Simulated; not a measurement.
Band offset of CaS/LiBr (001) on CaS by the potential line-up, from a (001) superlattice of 5 layers of CaS and 5 of LiBr (both in the rock salt type), in-plane lattice that of CaS; the cell holds Ca5S5Li5Br5. Offsets are the edge of LiBr less that of CaS.

Levels used, each named beside its values: PBE (plane waves to 420 eV, PAW); HSE06 (plane waves to 420 eV, PAW). Geometries and values that name no level are of the first. Scalar-relativistic, without spin–orbit coupling; PBE gaps are too small against experiment. Its k-point mesh 6×6×1, Fermi–Dirac width 0.01 eV. HSE06 ran on meshes of its own (5×5×4); its edges and gaps are taken over the mesh and over extra points off it, mostly where PBE has its edges.

```csv
quantity (eV),CaS,LiBr
valence edge over the bulk's mean potential (HSE06),2.030,-0.381
conduction edge over the same (HSE06),5.464,5.503
```

In the superlattice the mean electrostatic potential energy in LiBr lies +1.374 eV against that in CaS (PBE).

### Question
Work out the offsets and the type of alignment.

### Answer
Valence: -0.381 − (2.030) + (+1.374) = -1.04 eV. Conduction: 5.503 − (5.464) + (+1.374) = +1.41 eV. The junction is type I (straddling).
